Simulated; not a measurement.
The parent structure is K in the bcc (W type) structure (space group Im-3m, No. 229; relaxed with 0.1 eV smearing).

```xyz
1
Lattice="-2.6440 2.6440 2.6440 2.6440 -2.6440 2.6440 2.6440 2.6440 -2.6440" Properties=species:S:1:pos:R:3 pbc="T T T"
K      0.0000     0.0000     0.0000
```

Cartesian axes are those of the cell as printed.

The values are results of PBE, PAW, 420 eV (no spin-orbit coupling), not measurements.

Before the change:

* **Volume per atom**: 73.94 Å³

Now apply this change: compressive biaxial strain of 1.00 % in the plane normal to [001], as in epitaxy on a mismatched substrate; the out-of-plane cell vector and the atoms relax.

Question: Estimate the effect on the volume per atom.

Answer: The volume per atom shrinks by 0.174 Å³ to 73.76 Å³.

Question: What does the calculation give for the energy relative to the base after the change?

Answer: The energy stays essentially unchanged.

Question: Predict the new in-plane stress.

Answer: The mean in-plane stress (compression positive) is 0.0 GPa.

Whether these cells are dynamically stable was not tested.
